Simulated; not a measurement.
The parent structure is SiC in the zinc blende structure (space group F-43m, No. 216).

```yaml
crystal:
  lattice:
    - [0.00000, 2.18988, 2.18988]
    - [2.18988, 0.00000, 2.18988]
    - [2.18988, 2.18988, 0.00000]
  atoms:
    - { symbol: C, position: [0.75000, 0.75000, 0.75000] }
    - { symbol: Si, position: [0.00000, 0.00000, 0.00000] }
```

Cartesian axes are those of the cell as printed.

The values are results of PBE (plane waves to 420 eV, PAW, without spin-orbit coupling), not measurements.

Free-standing slabs (2 atom(s) a layer) normal to [110] with 15 Å of vacuum; in-plane cell held at bulk.

One change was made to it. Results:

| quantity | base | after |
|---|---|---|
| band gap | 1.37 eV | 2.24 eV |
| shortest interatomic distance | 1.896 Å | 1.762 Å |

### Question
Name the change that was made.
(A) 6 layers
(B) 4 layers
(C) 1 layer
(D) 2 layers
(E) 5 layers

### Answer
D, 2 layers. For comparison, the band gap in the other runs: 6 layers gives 0.46 eV; 1 layer gives zero; 4 layers gives 0.67 eV; 5 layers gives zero.

No phonon test of stability was made. The final runs are not spin-polarised. Gaps under 0.05 eV, about the width of the smearing, are given as zero. A zero or small gap of SiC can be the functional's error rather than a property of the material.

The program is a code for electronic structure.
